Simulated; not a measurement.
A periodic model of liquid or glassy (it is in mid-quench) Hf₃₂La₄O₇₀: The frame is taken from the quench, at a set temperature of 1485 K (mean kinetic temperature of the ramp that ends there 1826 K), run with the CHGNet potential and a short-range wall. O atoms were pushed apart under 1.9 Å during the dynamics, to hinder bonds among them. The volume is set by the preparation, not predicted. It is a model cell: composition and starting density were chosen by hand, and all elements were melted together. The stretch lasted under a few ps.

```
CELL_PARAMETERS angstrom
     11.40080     0.00000     0.00000
      0.00000    11.40080     0.00000
      0.00000     0.00000    11.40080
ATOMIC_POSITIONS crystal
  Hf 0.02851 0.77352 0.28265
  Hf 0.69788 0.10454 0.03873
  Hf 0.76699 0.31912 0.85754
  Hf 0.83851 0.10737 0.58610
  Hf 0.42719 0.34847 0.53393
  Hf 0.35468 0.72648 0.20544
  Hf 0.41893 0.22324 0.04537
  Hf 0.61658 0.55858 0.67824
  Hf 0.74944 0.84144 0.81111
  Hf 0.14830 0.22638 0.23607
  Hf 0.98422 0.30331 0.42919
  Hf 0.15263 0.02222 0.50919
  Hf 0.24048 0.55437 0.73848
  Hf 0.96147 0.07206 0.84112
  Hf 0.58047 0.54279 0.38005
  Hf 0.83949 0.57306 0.36272
  Hf 0.46671 0.63844 0.92886
  Hf 0.62000 0.39327 0.09212
  Hf 0.50960 0.04526 0.58294
  Hf 0.18322 0.97264 0.05086
  Hf 0.40102 0.76855 0.55498
  Hf 0.01692 0.71782 0.94892
  Hf 0.00811 0.69942 0.58844
  Hf 0.72168 0.34372 0.57104
  Hf 0.02055 0.38920 0.73593
  Hf 0.46887 0.95706 0.84455
  Hf 0.76060 0.25950 0.25839
  Hf 0.18426 0.87564 0.76835
  Hf 0.94259 0.02884 0.30248
  Hf 0.26400 0.18832 0.78045
  Hf 0.24699 0.55458 0.42591
  Hf 0.26639 0.50401 0.08986
  La 0.68191 0.79425 0.14126
  La 0.95673 0.43807 0.10556
  La 0.41419 0.00984 0.29213
  La 0.72271 0.84673 0.49868
  O  0.54757 0.82754 0.98169
  O  0.74878 0.94560 0.96797
  O  0.41680 0.46966 0.38189
  O  0.22393 0.59485 0.24345
  O  0.21004 0.14300 0.40866
  O  0.61737 0.94874 0.74138
  O  0.90913 0.71714 0.45210
  O  0.71903 0.68040 0.31973
  O  0.93137 0.75864 0.80891
  O  0.30215 0.98652 0.91354
  O  0.60345 0.56175 0.00924
  O  0.71408 0.69811 0.70228
  O  0.43908 0.09759 0.73557
  O  0.61919 0.29428 0.93929
  O  0.85011 0.39989 0.34366
  O  0.81993 0.21615 0.45096
  O  0.77281 0.44949 0.74624
  O  0.32207 0.93285 0.48911
  O  0.84400 0.70399 0.01419
  O  0.18171 0.34969 0.76320
  O  0.59218 0.22528 0.15718
  O  0.43281 0.16411 0.46963
  O  0.52530 0.87925 0.54189
  O  0.56038 0.65111 0.52361
  O  0.55201 0.40401 0.64328
  O  0.15216 0.69044 0.80075
  O  0.15905 0.03872 0.71834
  O  0.54183 0.09374 0.99318
  O  0.06506 0.90064 0.91284
  O  0.09382 0.62825 0.45441
  O  0.30685 0.89304 0.15669
  O  0.72731 0.52827 0.50072
  O  0.49168 0.61360 0.75721
  O  0.09047 0.90516 0.37202
  O  0.96209 0.60194 0.23348
  O  0.82915 0.15899 0.92133
  O  0.35436 0.64745 0.05741
  O  0.72530 0.23077 0.71870
  O  0.30831 0.14335 0.17347
  O  0.06441 0.55671 0.65965
  O  0.83867 0.97558 0.72155
  O  0.90800 0.37113 0.57315
  O  0.92444 0.39291 0.87742
  O  0.34262 0.26366 0.91231
  O  0.26854 0.66724 0.61413
  O  0.32997 0.24811 0.64723
  O  0.07317 0.83768 0.10462
  O  0.31441 0.47019 0.59503
  O  0.32837 0.71540 0.40100
  O  0.79940 0.10585 0.20807
  O  0.14014 0.37700 0.38435
  O  0.86470 0.97780 0.46645
  O  0.87260 0.87521 0.26213
  O  0.12019 0.57737 0.01957
  O  0.67705 0.45336 0.25060
  O  0.37213 0.83901 0.74516
  O  0.10703 0.13091 0.92848
  O  0.60968 0.35567 0.42698
  O  0.00667 0.11517 0.46566
  O  0.15291 0.34938 0.12543
  O  0.30423 0.54590 0.89382
  O  0.08879 0.10001 0.16420
  O  0.94560 0.24847 0.25435
  O  0.96716 0.18052 0.68368
  O  0.66910 0.06091 0.52592
  O  0.49405 0.65436 0.23079
  O  0.08473 0.86495 0.61724
  O  0.55702 0.92516 0.22510
  O  0.78214 0.32655 0.08932
  O  0.44151 0.39177 0.06539
```

Level of theory: PBE, scalar-relativistic without spin-orbit coupling (plane waves to 420 eV, PAW). Sampling: the zone centre alone; Fermi-Dirac width 0.1 eV; no spin polarisation.

Task: What static pressure (without the ions' kinetic part) does the frame have on this sampling and cutoff?

Result: 2.05 GPa

Task: Which atoms bear the largest forces, and how large is the r.m.s. force component?

Result: O98 (7.04 eV/Å along [-0.40, -0.89, -0.22]), Hf10 (6.08 eV/Å along [0.69, 0.20, 0.70]), Hf8 (5.78 eV/Å along [0.90, 0.16, -0.41]), Hf27 (5.12 eV/Å along [-0.24, 0.64, 0.73]), O69 (5.02 eV/Å along [-0.79, 0.31, 0.53]), O76 (5.01 eV/Å along [-0.12, -0.89, 0.44]), Hf18 (4.78 eV/Å along [-0.48, 0.85, -0.20]), O64 (4.41 eV/Å along [-0.82, -0.40, -0.40]). The r.m.s. component is 1.56 eV/Å.
